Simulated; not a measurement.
Start of a relaxation of arsenene on arsenene on arsenene (facing atoms over hollows or bridges; arsenene a predicted or substrate-bound sheet, here free):

```yaml
crystal:
  lattice:
    - [3.57185, 0.00000, 0.00000]
    - [-1.78592, 3.09331, 0.00000]
    - [0.00000, 0.00000, 28.90000]
  atoms:
    - { symbol: As, position: [0.33333, 0.66667, 0.31142] }
    - { symbol: As, position: [0.66666, 0.33333, 0.35986] }
    - { symbol: As, position: [0.00000, 0.00000, 0.47578] }
    - { symbol: As, position: [0.66666, 0.33333, 0.52422] }
    - { symbol: As, position: [0.33333, 0.66667, 0.64014] }
    - { symbol: As, position: [0.66666, 0.33333, 0.68858] }
```

Calculation: PBE+D3(BJ) (plane waves to 420 eV, PAW). Scalar-relativistic, without spin–orbit coupling. Its k-point mesh 9×9×1, Fermi–Dirac width 0.01 eV. A dipole correction is on.

Held fixed: the whole cell; free forces relaxed under 0.012 eV/Å.

Task: What does it relax into, and how much energy is released?

Result: The energy falls by 0.103 eV, and the end has space group P3m1, which the start had and the run cannot lower; the largest move of an atom within the cell is 0.723 Å (As1).

```yaml
crystal:
  lattice:
    - [3.57185, 0.00000, 0.00000]
    - [-1.78592, 3.09331, 0.00000]
    - [0.00000, 0.00000, 28.90000]
  atoms:
    - { symbol: As, position: [0.33333, 0.66667, 0.33642] }
    - { symbol: As, position: [0.66667, 0.33333, 0.38448] }
    - { symbol: As, position: [0.00000, 0.00000, 0.47588] }
    - { symbol: As, position: [0.66667, 0.33333, 0.52372] }
    - { symbol: As, position: [0.33333, 0.66667, 0.61564] }
    - { symbol: As, position: [0.66667, 0.33333, 0.66385] }
```
